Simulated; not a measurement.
fcc Pt (0 0 1) on litharge SnO (0 0 1) (film strained to the substrate, started from cuts of the bulks and a machine-learned relaxation; slabs O4Sn6 and Pt12, which can lie off the formulas)

A periodic stack without vacuum, fcc Pt (0 0 1) on litharge SnO (0 0 1) (film strained to the substrate, started from cuts of the bulks and a machine-learned relaxation; slabs O4Sn6 and Pt12, which can lie off the formulas): substrate slab O4Sn6, film Pt12, surface cells [[0, 1], [-1, 0]] and [[0, -1], [2, 1]], film strained by -2.6 and -2.6 %, outermost planes Sn/Sn and Pt/Pt as cut, which need not be the usual terminations and can put a slab off its formula.

The start was prepared with a machine-learned potential, and the result is one local minimum, with the in-plane cell held and forces under 0.04 eV/Å; the film can end far from its bulk form.

The numbers are results of PBE (plane waves to 420 eV, PAW), not measurements. No spin–orbit coupling; the runs are not spin-polarised. Its k-point mesh 8×8×1, Fermi–Dirac width 0.05 eV.

```
Item                                                                                        Value
--------------------------------------------------------------------------------  ---------------
interface area                                                                            15.0 Å²
period                                                                                    26.77 Å
heights between the nearest atoms of the two slabs at the two interfaces          1.93 and 1.93 Å
Pt–Sn contacts across the interfaces within 1.22 times the sum of covalent radii   8, mean 2.73 Å
```

```xyz
22
Lattice="3.8676 0.0002 0.0896 0.0001 3.8680 -0.0449 -0.6302 -1.6228 26.7842" Properties=species:S:1:pos:R:3 pbc="T T T"
O      1.8224     1.8116     4.8476
O     -0.1113    -0.1227     4.8254
Sn    -0.0836     1.7978     3.6280
Sn     1.9170    -0.1652     1.1148
O      1.7039     1.8731     9.9296
O     -0.2299    -0.0611     9.9073
Sn    -0.2027     1.8594     8.7339
Sn     1.7962    -0.1090     6.0222
Sn    -0.3201     1.9160    13.6200
Sn     1.6771    -0.0474    11.1255
Pt     1.5185     0.0288    17.6899
Pt     3.4514     1.9633    17.7499
Pt     3.5020     0.0047    15.6598
Pt     1.5684     1.9386    15.5916
Pt     1.4233     0.0757    21.7994
Pt     3.3569     2.0099    21.8271
Pt     3.4034     0.0527    19.8080
Pt     1.4697     1.9865    19.7361
Pt     1.3309     0.1236    25.9486
Pt     3.2647     2.0576    25.9714
Pt     3.3111     0.0995    23.9176
Pt     1.3781     2.0330    23.8130
```
